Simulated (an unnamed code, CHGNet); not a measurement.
## CsCl-type PdIn: enthalpy of formation by level of theory

No measured value is used here.

```tsv
level (code)	value (eV/atom)
CHGNet 0.3.0 (CHGNet)	(withheld)
LDA (unnamed code)	-0.541
PBE (unnamed code)	(withheld)
PBEsol (unnamed code)	-0.530
PBE-D4 (unnamed code)	-0.538
r²SCAN (unnamed code)	-0.571
PBE0 (unnamed code)	-0.757
```

Question: What belongs in the gaps?

Answer: 
- CHGNet 0.3.0 (CHGNet), value (eV/atom): -0.462
- PBE (unnamed code), value (eV/atom): -0.486

Density-functional levels without +SOC have no spin–orbit coupling, which shifts binding energies of heavy elements. CHGNet 0.3.0 was trained on energies with corrections fitted to measured formation enthalpies, but those corrections don't apply to intermetallics such as PdIn. Each level is taken at its own relaxed cell. The unnamed code's density-functional and Hartree–Fock values are scalar-relativistic unless marked +SOC, with PAW data made under PBE.

Machine-learned potentials (CHGNet 0.3.0) are trained on DFT data, which may include these solids.
